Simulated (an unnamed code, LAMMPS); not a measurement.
Crystalline Al, 864 atoms, one frame of classical dynamics at 300 K, cell scaled from the potential's lattice parameter to the PBE one and held. Cell 24.25 × 24.25 × 24.25 Å, Al864, 864 atoms. Prepared with LAMMPS with Mendelev's EAM (Al_mm.eam.fs): 30 ps at 300 K at fixed volume, last frame. The 60 atoms nearest one atom, with forces from PBE, support functions at accuracy medium on the grid of 420 eV in the unnamed code on the whole cell:

```tsv
x (Å)	y	z	Fx (eV/Å)	Fy	Fz
0.000	0.000	0.000	0.18	-0.32	-0.28
-1.940	1.912	-0.134	-0.75	0.11	0.17
-2.072	-0.084	1.903	-0.21	0.09	-0.11
-0.120	2.004	1.989	0.19	0.03	-0.23
1.950	-0.144	2.066	-0.07	0.51	-0.46
-0.082	-2.155	1.864	-0.12	0.24	-0.01
2.009	2.029	-0.047	-0.32	0.07	-0.16
2.011	0.121	-2.058	-0.46	-0.58	-0.10
0.007	1.931	-2.211	-0.28	0.01	0.27
-0.049	-2.074	-2.080	0.18	0.31	-0.11
-2.042	-0.021	-2.126	0.07	-0.05	-0.17
2.067	-2.102	-0.004	-0.56	0.17	-0.97
-2.215	-1.945	-0.134	0.34	-0.13	-0.03
-0.121	-0.122	3.859	0.23	0.56	-0.15
3.948	-0.026	-0.170	0.43	0.09	0.33
-0.180	3.963	-0.136	0.26	0.27	0.22
-0.258	-4.055	-0.165	0.65	-0.02	-0.18
-4.237	0.181	-0.093	1.13	-0.49	-0.37
-0.078	-0.009	-4.299	0.12	0.02	0.36
3.901	1.897	1.863	0.12	0.39	0.23
3.980	-2.031	1.787	0.39	-0.14	0.21
-2.229	2.023	3.785	0.51	-0.06	0.19
1.924	-2.138	3.901	0.05	-0.09	-0.36
1.887	-4.138	1.680	-0.21	-0.45	0.65
1.811	2.077	3.998	0.04	0.07	-0.93
1.827	4.144	1.765	0.39	-0.19	0.31
-2.100	3.898	-2.032	-0.25	0.36	-0.46
1.788	4.130	-2.029	0.53	-0.35	-0.02
-2.012	-4.138	1.881	-0.30	0.24	0.11
4.068	-1.987	-2.068	-0.36	-0.47	-0.12
-2.102	-2.019	4.048	-0.17	-0.50	-1.51
-2.168	4.111	1.840	-0.01	-0.23	-0.18
-4.186	-2.015	1.851	0.47	-0.12	0.22
-3.929	-2.134	-2.282	-0.19	0.21	0.57
1.993	2.159	-4.081	0.12	-0.27	-0.27
4.123	2.028	-2.098	-0.60	0.36	-0.14
1.932	-1.946	-4.257	-0.45	-0.03	0.92
1.903	-4.137	-2.215	0.08	0.15	0.33
-4.270	2.003	1.884	0.45	-0.20	-0.34
-4.115	1.931	-2.281	-0.01	0.38	0.25
-1.999	-2.046	-4.254	-0.08	0.28	-0.14
-2.059	-4.153	-2.260	-0.22	0.24	0.12
-2.129	1.984	-4.270	0.01	0.14	0.10
3.877	-0.012	-3.934	0.20	0.14	-0.90
4.069	-0.079	3.814	0.12	0.01	-0.13
-4.075	-0.136	3.825	-0.30	0.35	0.09
-0.148	4.091	3.836	-0.17	-0.27	0.34
-0.158	-4.055	3.881	0.54	-0.08	-0.34
-0.194	3.880	-4.131	0.10	0.68	-0.10
4.033	4.024	-0.217	-0.52	0.29	0.21
-4.069	-3.997	0.062	-0.29	-0.46	-0.86
-0.055	-3.931	-4.244	0.13	-0.46	0.28
-4.032	-0.044	-4.166	0.05	-0.08	-0.42
-4.206	4.019	-0.108	0.23	-0.10	-0.34
3.889	-4.370	-0.159	0.19	0.39	-0.33
2.068	0.026	5.712	-0.69	-0.77	0.47
-0.132	-1.962	5.760	0.70	-0.52	1.03
-2.046	-0.117	5.825	-0.30	0.76	0.67
-0.155	1.911	5.901	-0.03	0.33	-0.02
-6.089	-0.066	1.740	-0.58	0.18	0.74
```
